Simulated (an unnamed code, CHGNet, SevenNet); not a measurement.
Ge (P6₃/mmc, No. 194, 8 atoms in the cell; start mp-1091415; another form than the element's usual one): properties by level of theory

| level (code) | lattice parameter a (Å) | c axis length (Å) |
|---|---|---|
| CHGNet 0.3.0 | [?] | 13.428 |
| SevenNet-l3i5 | 4.064 | 13.339 |
| r²SCAN+rVV10 (unnamed code) | 3.989 | 13.109 |

Question: Fill in the missing entries.

Answer: 
- CHGNet 0.3.0, lattice parameter a (Å): 4.052

Caveats: the relaxation could not lower the start's symmetry, so the cell can be a saddle point above a distorted one (CHGNet 0.3.0, SevenNet-l3i5). The unnamed code's density-functional and Hartree–Fock values are scalar-relativistic unless marked +SOC, with PAW data made under PBE.

Static lattice: no zero-point or thermal effects.

A start named mp-… is a Materials Project structure, which need not be a measured phase.

The unnamed code is an electronic-structure program.
